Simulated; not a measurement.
For B (model structure, started from the C4 type, I4₁32, No. 214, 4 atoms in the cell), PBE (plane waves, PAW) gives:

| Quantity | Value |
|---|---|
| lattice constant a | 4.653 Å |
| cohesive energy | 5.58 eV/atom |

Q: What does r²SCAN+rVV10 (PAW) give for the same quantities?

A: 
- lattice constant a: 4.634 Å (drops by 0.4 %)
- cohesive energy: 5.63 eV/atom (rises by 0.05 eV/atom)

Changes are worked out from the printed values.

Unless a cell is named, each level is at its own relaxed cell (PBE 12.59, r²SCAN+rVV10 12.44 Å³/atom).

The program's density-functional and Hartree–Fock values are scalar-relativistic unless marked +SOC, with PAW data made under PBE.

A model structure was made by putting elements into a prototype or built by hand; it is no filed structure, need not be a known phase, and can be a saddle point held by its symmetry.
